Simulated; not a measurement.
## Response to strain in Co2P

Start from Co2P (space group Pnma, No. 62; non-magnetic).

```xyz
12
Lattice="5.4146 0.0000 0.0000 0.0000 3.4699 0.0000 0.0000 0.0000 6.5265" Properties=species:S:1:pos:R:3 pbc="T T T"
Co     2.8827     2.6024     1.1090
Co     2.5319     0.8675     5.4175
Co     5.2391     0.8675     4.3723
Co     0.1754     2.6024     2.1542
Co     4.6270     0.8675     0.4236
Co     0.7876     2.6024     6.1029
Co     3.4949     2.6024     3.6869
Co     1.9197     0.8675     2.8396
P      1.3562     0.8675     0.7906
P      4.0584     2.6024     5.7360
P      1.3511     2.6024     4.0538
P      4.0635     0.8675     2.4727
```

Cartesian axes are those of the cell as printed.

Strains are applied to the cell and any free atomic positions relax; under biaxial strain the out-of-plane vector relaxes too; under stress the whole cell relaxes.

The values are results of PBEsol, spin-orbit coupling left out, not measurements.

Notes on the quantities. pressure: mean of the normal stresses, compression positive; energy relative to the base: free energy F.

| change | pressure | shortest interatomic distance | energy relative to the base |
|---|---|---|---|
| base | 0.0 GPa | 2.125 Å | 0 meV/atom |
| biaxial strain +4.32 %, plane normal [001] | -9.0 GPa | 2.110 Å | – |
| uniaxial strain ε_xx = +0.48 % | -1.1 GPa | 2.126 Å | +0.2 meV/atom |
| uniaxial stress, 5 GPa tension along x | – | 2.117 Å | +4.2 meV/atom |
| tensor shear ε_xz = −0.43 % | 0.0 GPa | 2.119 Å | +0.2 meV/atom |

Without a gap, meshes like the base's 7×11×6 leave anisotropic stresses uncertain by several tenths of a GPa, and small strain energies with them. Beyond what the load breaks, stability against distortions was not tested. Seeded moments were not kept for the base. All final runs are without spin polarisation.
